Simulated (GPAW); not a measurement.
**A series of runs on Zn7Mo (Fm-3m, 8 atoms in the cell)**

```
Zn7Mo
1.0
    0.00000     3.79371     3.79371
    3.79371     0.00000     3.79371
    3.79371     3.79371     0.00000
Zn Mo
7 1
Cartesian
  1.89685   1.89685   0.00000
  1.89685   1.89685   3.79371
  0.00000   1.89685   1.89685
  3.79371   1.89685   1.89685
  1.89685   0.00000   1.89685
  1.89685   3.79371   1.89685
  3.79371   3.79371   3.79371
  0.00000   0.00000   0.00000
```

Base run A: LDA (Perdew-Wang 92), GPAW PAW datasets LDA (gpaw-data 1.0.1) run with GPAW, self-consistent single point.

Its settings: mode = pw; ecut = 800 eV; xc = LDA; kpts = 4 4 4; mesh shift (steps) = 0 0 0; occupations.name = methfessel-paxton; occupations.width = 0.05 eV; occupations.order = 1; nbands = -14; convergence.density = 1e-05 e/electron; convergence.energy = 1e-05 eV/electron; symmetry.symmorphic = false; symmetry.tolerance = 0.0005; maxiter = 150.

The starting cell comes from a database of computed structures (which also holds hypothetical and non-ambient phases and stackings), without a prior relaxation at this level. Its lattice was rescaled by a random factor within 2.5 % of one. Spin polarisation is off.

Runs:
- B: xc: LDA → vdW-DF (libvdwxc); potentials: GPAW PAW datasets revPBE (gpaw-data 1.0.1) [vdW-DF]
- C: xc: LDA → vdW-DF2 (libvdwxc); potentials: GPAW PAW datasets PBE (gpaw-data 1.0.1) [vdW-DF2]
- D: xc: LDA → vdW-DF-cx (libvdwxc); potentials: GPAW PAW datasets PBE (gpaw-data 1.0.1) [vdW-DF-cx]
- E: xc: LDA → optB88-vdW (libvdwxc); potentials: GPAW PAW datasets PBE (gpaw-data 1.0.1) [optB88-vdW]

Task: What does run C change against A?

Result: The pressure goes from -1.05 to 25.36 GPa.

Task: What does run B change against A?

Result: The pressure goes from -1.05 to 21.90 GPa.

```json
[
 {"run": "A", "pressure (GPa)": "-1.05"},
 {"run": "B", "pressure (GPa)": "21.90"},
 {"run": "C", "pressure (GPa)": "25.36"},
 {"run": "D", "pressure (GPa)": "10.08"},
 {"run": "E", "pressure (GPa)": "15.20"}
]
```

Left out of this page: 1 run of the series held back from this collection.
